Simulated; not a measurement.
Start of a relaxation of (AlSb)7/(InAs)5 zinc blende (001) superlattice on InP:

```
CELL_PARAMETERS angstrom
      4.21475     0.00000     0.00000
      0.00000     4.21475     0.00000
      0.00000     0.00000    38.31665
ATOMIC_POSITIONS crystal
  Al 0.00000 0.00000 0.00000
  Sb 0.50000 0.00000 0.04185
  Al 0.50000 0.50000 0.08370
  Sb 0.00000 0.50000 0.12555
  Al 0.00000 0.00000 0.16741
  Sb 0.50000 0.00000 0.20926
  Al 0.50000 0.50000 0.25111
  Sb 0.00000 0.50000 0.29296
  Al 0.00000 0.00000 0.33481
  Sb 0.50000 0.00000 0.37666
  Al 0.50000 0.50000 0.41851
  Sb 0.00000 0.50000 0.46037
  Al 0.00000 0.00000 0.50222
  Sb 0.50000 0.00000 0.54407
  In 0.50000 0.50000 0.58570
  As 0.00000 0.50000 0.62711
  In 0.00000 0.00000 0.66851
  As 0.50000 0.00000 0.70992
  In 0.50000 0.50000 0.75133
  As 0.00000 0.50000 0.79274
  In 0.00000 0.00000 0.83415
  As 0.50000 0.00000 0.87555
  In 0.50000 0.50000 0.91696
  As 0.00000 0.50000 0.95837
```

The numbers are results of PBE (plane waves to 420 eV, PAW), not measurements. No spin–orbit coupling. Its k-point mesh 7×7×1, Fermi–Dirac width 0.01 eV.

Held fixed: cell quantities a, b, angles; free forces relaxed under 0.02 eV/Å.

Task: What does it relax into, and how much energy is released?

Result: The energy falls by 0.337 eV, and the end has space group Pmm2, which the start had and the run cannot lower.

```
CELL_PARAMETERS angstrom
      4.21475     0.00000     0.00000
      0.00000     4.21475     0.00000
      0.00000     0.00000    38.62887
ATOMIC_POSITIONS crystal
  Al 0.00000 0.00000 0.99786
  Sb 0.50000 0.00000 0.03970
  Al 0.50000 0.50000 0.08141
  Sb 0.00000 0.50000 0.12326
  Al 0.00000 0.00000 0.16508
  Sb 0.50000 0.00000 0.20691
  Al 0.50000 0.50000 0.24873
  Sb 0.00000 0.50000 0.29057
  Al 0.00000 0.00000 0.33239
  Sb 0.50000 0.00000 0.37423
  Al 0.50000 0.50000 0.41606
  Sb 0.00000 0.50000 0.45788
  Al 0.00000 0.00000 0.49977
  Sb 0.50000 0.00000 0.54103
  In 0.50000 0.50000 0.58856
  As 0.00000 0.50000 0.62997
  In 0.00000 0.00000 0.67158
  As 0.50000 0.00000 0.71311
  In 0.50000 0.50000 0.75461
  As 0.00000 0.50000 0.79615
  In 0.00000 0.00000 0.83762
  As 0.50000 0.00000 0.87913
  In 0.50000 0.50000 0.92057
  As 0.00000 0.50000 0.96263
```
